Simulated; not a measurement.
The reference is AlSb in the zinc blende structure (space group F-43m, No. 216; a = 6.2255 Å).

Levels (PAW): PBE (420 eV, without spin-orbit coupling); HSE06+SOC (420 eV, spin-orbit coupling included).

The geometry is relaxed with PBE.

| Property | Result |
|---|---|
| PBE band gap | 1.24 eV |
| PBE valence-band top at Γ | 0.00, 0.00, 0.00 eV |

With HSE06+SOC at the same geometry, the band gap grows by 0.38 eV, from 1.24 eV to 1.62 eV; the valence-band top at Γ (three highest Kramers pairs, from the VBM) changes from 0.00, 0.00, 0.00 eV to 0.00, 0.00, -0.71 eV. The threefold valence maximum splits by Δso ≈ 0.71 eV.

Single points use the geometry relaxed with PBE. HSE06 was sampled on its mesh, a few special points and the semilocal edge points, so its gap is an upper bound. Differences between runs with and without spin-orbit coupling are approximate. Spin-orbit coupling, missing from the scalar runs, can matter with Sb. Stability against distortions was not tested.
